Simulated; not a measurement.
InP under load (space group P6_3mc), r2SCAN with spin-orbit coupling, rigid bands run with an electronic-structure code. Condition of this run: biaxial stress in the c plane of -2 GPa (compression positive) (the target of the relaxation). Band gap 1.08 eV, N_c = 6.06e17 cm⁻³ and N_v = 1.68e19 cm⁻³ at 300 K, conductivity masses along y (a = (4.21, 0.00, 0.00) Å; b = (-2.11, 3.65, 0.00) Å; c = (0.00, 0.00, 6.75) Å) of 0.0918 mₑ (electrons) and 0.912 mₑ (holes). Take k_BT = 0.02585 eV.

Problem. What built-in voltage has an abrupt junction with N_A = 1e16 and N_D = 1e17 cm⁻³, all dopants ionised?

Solution. V_bi = E_g/e − (k_BT/e) ln(N_c N_v/(N_A N_D)) = 1.08 − 0.02585 × 9.23 = 0.84 V, for the computed gap.

Problem. What thermal injection velocity √(2k_BT/πm) limits a ballistic channel along the direction named?

Solution. 1.78e7 cm/s for electrons and 5.63e6 cm/s for holes, a ratio of √(m_h/m_e) = 3.15, for dilute carriers.

Problem. Find the intrinsic carrier density and the intrinsic Fermi level.

Solution. n_i = √(N_c N_v) exp(−E_g/2k_BT) = 3.19e18 × exp(−20.89) = 2.7e9 cm⁻³. The level lies (k_BT/2) ln(N_v/N_c) = 43 meV from mid-gap (positive towards the conduction band). Each 0.1 eV added to the gap lowers n_i by a factor of 6.9.

Rigid bands with the computed gap; masses take one relaxation time for all states. Geometry: cell and atoms relaxed with PBEsol.
